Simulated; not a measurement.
# A computed series for BaF2: pressure series

Start from BaF2 (space group P6_3/mmc, No. 194; a = 4.358 Å, c = 5.996 Å; the Ni2In-type high-pressure structure, not the fluorite phase that is stable at ambient pressure; the starting structure is from a computed database, and the cell given here is relaxed with PBEsol).

Cell and atoms are relaxed at each pressure.

Levels (PAW): PBEsol (420 eV, no spin-orbit coupling); HSE06 (420 eV, no spin-orbit coupling).

Band gaps by level, all at the geometries relaxed with PBEsol:

```
case               PBEsol    HSE06
----------------  -------  -------
base              5.98 eV  8.12 eV
pressure −1 GPa   6.04 eV      ___
pressure 0.3 GPa  5.97 eV      ___
pressure 0.7 GPa  5.95 eV  8.09 eV
pressure 1.5 GPa  5.92 eV  8.06 eV
pressure 3 GPa    5.86 eV      ___
pressure 10 GPa   5.74 eV  7.90 eV
```

### Question
Complete the table.

### Answer

- pressure −1 GPa, HSE06: 8.17 eV
- pressure 0.3 GPa, HSE06: 8.11 eV
- pressure 3 GPa, HSE06: 8.01 eV

Single points use the geometry relaxed with PBEsol. HSE06 gaps are upper bounds (no full band path). Load acts through the strain it causes; cell and atoms are relaxed under it. Whether these cells are dynamically stable was not tested. No other phases were tried under pressure.
